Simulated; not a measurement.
Cell and atoms of amorphous Si39O54C12:

```xyz
105
Lattice="11.9895 -0.0245 -0.1605 -0.0245 10.8539 0.1915 -0.1605 0.1915 11.6851" Properties=species:S:1:pos:R:3 pbc="T T T"
Si     9.8933     5.4260     5.3260
Si     8.6327     9.8685     2.8269
Si     4.8665     0.2487     0.3422
Si     3.0599     3.9916     3.1685
Si     1.5814     9.8662     2.8385
Si     2.0916     1.5220    10.3744
Si     7.5328     9.6455     0.1661
Si     4.9581     2.2787     1.5690
Si     2.7794     8.1833     0.4101
Si     0.9498     1.2653     0.7739
Si    11.0390     1.5406     4.9943
Si     4.3848    10.6093     9.1155
Si     6.8891     3.6433     8.4108
Si     9.0996     3.9930    11.2454
Si    11.5874     3.7510     6.0820
Si     7.0013     8.1323     6.5536
Si    11.4704     4.8587     9.1754
Si     6.6168     6.0465    10.1186
Si    11.4569     2.5346     1.9618
Si    10.8154     8.9377     0.6779
Si     0.4018     6.3817    11.0564
Si     5.7205     7.1172     1.0550
Si    11.6546     7.6322     5.8819
Si     3.4736    10.3693     5.3128
Si     9.1096     1.4249     8.9602
Si     3.2599     2.4226     5.7207
Si     7.7406    10.6354     4.8295
Si    -0.0834     0.4245     9.8659
Si     8.3045     9.4247     8.8393
Si    11.4198     8.2954     8.6545
Si     0.3896     5.4844     2.3892
Si     7.6587     5.7734     6.0842
Si     5.6831     1.4849     4.4848
Si     4.7180     6.5710     8.5752
Si     4.7348     7.8204     6.3428
Si     3.7981     3.5380     8.5177
Si     5.3906     5.9978     3.9615
Si     9.9375     0.7383     0.2236
Si     9.2637     6.5676     8.8876
O      7.7931     9.4160     5.8815
O      5.3692     3.0331     8.4729
O      4.1252     7.4063     0.9160
O      7.9921     9.4577    10.4049
O      3.6877     9.1092     6.3575
O      0.6148     7.0799     4.7954
O     10.7919     8.9882     5.4256
O      2.7928     0.8443     5.8022
O      4.4987     6.9822     4.9340
O      1.9458     8.7151     1.7044
O      1.6906     7.3611    11.1998
O      4.8950    10.8925     4.7028
O      9.2408    10.8088     4.1153
O      8.1873     2.6325     8.3408
O      8.5171    10.9562     8.3760
O      7.1071     8.5663     8.1632
O      0.0212     5.9967     0.8880
O      6.6992     8.3882     0.7857
O     11.5735     4.0501     7.7631
O      7.0289     4.4342     9.8681
O     11.4341     4.1191     2.3215
O      8.8704     1.5455    10.6062
O      3.0067     3.1872     7.1243
O      0.7814     4.8689    10.3833
O      6.2334    11.0120    11.6281
O      2.6334     9.7769     4.0743
O      2.9102     2.8190     9.6940
O      2.4865     3.1822     4.4792
O      5.9568     6.6657     2.5908
O      9.6763     8.5179     8.4691
O     10.0295     2.1846     1.1026
O      5.2326     0.3256     7.7618
O      8.7529     8.2354     3.2224
O      3.4878     2.9232     1.9893
O     11.2951     1.8328     3.4120
O     10.7522     1.2941     8.8226
O     10.2523     4.0739    10.0914
O      8.1283     6.7474    10.1538
O      6.9710     4.7085     7.1876
O      6.6946     5.4600     4.7562
O      4.4088     4.7858     3.5460
O     11.9090     0.0835     5.1353
O      1.9479     5.0122     2.5716
O      3.8200     5.1754     8.6802
O      4.8642     2.5352     5.4022
O     -0.0609     9.7246     9.4502
O      5.8317     2.0527     2.9562
O      7.1669     1.2063     5.1275
O      5.9825     6.1581    11.6386
O     10.6285     6.5067     6.4351
O      0.3574     8.1646     7.4456
O      7.0813    10.1318     3.3751
O      3.8450     7.6513     9.5315
O      1.8482     0.4626     1.9272
C      9.9522     7.6718     3.2818
C     11.5653     9.8085     4.6595
C     11.2368     8.2321     2.7656
C      9.0559    10.1314     1.1238
C     11.1510     6.6857     9.5180
C      3.8363     8.9657     9.7444
C     11.9109     9.4333     3.3824
C      3.2365     9.5866    10.8213
C     10.3457     6.4643     3.7973
C      3.5134     0.2594    10.5295
C     11.8016     6.7899     3.4280
C     11.4497     0.2959    11.5265
```

All values below come from PBE, scalar-relativistic without spin-orbit coupling (plane waves to 420 eV, PAW).

The cell was made by melting and quenching with the CHGNet potential and then relaxed with DFT. O atoms were pushed apart under 1.9 Å during the dynamics, to hinder bonds among them. The hot cell started wider than the set density and was brought back towards it in steps. It is the lowest in DFT energy of 4 quenches. It is a model cell: composition and starting density were chosen by hand, and all elements were melted together. No dispersion term was used. Its density started from a set value of 2.32 and ended at 2.30 g/cm³. The simulated quench (nominally 400 K/ps over its main leg) is rapid and tends to freeze in more defects than a deposited or slowly cooled glass has. One small periodic cell is one sample of the glass; other quenches scatter about these values. Volume and shape were free in the relaxation.

Cut-offs for bonds: Si-Si 2.60 Å, Si-O 2.12 Å, Si-C 2.19 Å, O-O 1.58 Å, O-C 1.64 Å, C-C 1.78 Å. Two cations that share two anions don't count as bonded, nor two that share one unless they lie closer than Si-Si 2.38 Å, Si-C 2.00 Å, C-C 1.63 Å.

Problem. Give the coordination numbers, mean bond lengths and angles.

Solution. 
```json
{
  "Mean coordination of Si": "3.69 (2 with 1, 6 with 3, 31 with 4)",
  "Mean coordination of O": "2.00 (1 with 1, 52 with 2, 1 with 3)",
  "Mean coordination of C": "3.33 (8 with 3, 4 with 4)",
  "Mean Si-O bond": "1.654 Å (spread 0.049 Å, 103 counted)",
  "Mean Si-Si bond": "2.451 Å (spread 0.076 Å, 11 counted)",
  "Mean Si-C bond": "1.892 Å (spread 0.079 Å, 19 counted)",
  "Mean C-C bond": "1.488 Å (spread 0.102 Å, 8 counted)",
  "Bond angle at Si": "mean 109.3°, spread 10.0°",
  "Bond angle at O": "mean 135.1°, spread 19.4°",
  "Bond angle at C": "mean 112.6°, spread 16.0°"
}
```

Problem. Which atoms depart from the most common coordination of their element?

Solution. Si3 has 3 (O64 1.68 Å, C103 1.92 Å, Si8 2.37 Å); Si8 has 3 (O86 1.65 Å, O73 1.66 Å, Si3 2.37 Å); Si11 has 3 (O74 1.63 Å, O81 1.70 Å, Si15 2.52 Å); Si12 has 3 (O71 1.53 Å, C99 1.84 Å, C103 1.91 Å; C101 at 2.30 Å just beyond); Si14 has 1 (O76 1.63 Å); Si15 has 3 (O58 1.71 Å, Si1 2.50 Å, Si11 2.52 Å); Si20 has 1 (C97 2.17 Å; C96 at 2.24 Å just beyond; C105 at 2.26 Å just beyond); Si39 has 3 (O77 1.71 Å, C98 1.99 Å, O69 2.04 Å); O69 has 3 (Si29 1.69 Å, Si30 1.77 Å, Si39 2.04 Å); O71 has 1 (Si12 1.53 Å); C97 has 4 (Si2 1.77 Å, Si38 1.84 Å, Si7 1.86 Å, Si20 2.17 Å); C98 has 4 (Si30 1.85 Å, Si21 1.88 Å, Si17 1.89 Å, Si39 1.99 Å); C103 has 4 (C101 1.55 Å, Si12 1.91 Å, Si6 1.91 Å, Si3 1.92 Å); C104 has 4 (O45 1.47 Å, C102 1.54 Å, C96 1.68 Å, Si31 1.88 Å).
